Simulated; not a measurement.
Start from Al2Cu (space group I4/mcm, No. 140; a = 6.002 Å, c = 4.814 Å).

Levels (PAW, earlier PAW set): PBEsol (420 eV, no SOC); r2SCAN (500 eV, no SOC).

The geometry is relaxed with PBEsol.

| Quantity | Value |
|---|---|
| PBEsol pressure | 0.0 GPa |

### Question
Predict the pressure from r2SCAN.

### Answer
The pressure goes from zero to -0.4 GPa.

Single points use the geometry relaxed with PBEsol. Their cutoffs differ, which shifts pressures a little. Whether these cells are dynamically stable was not tested. The final runs are not spin-polarised.
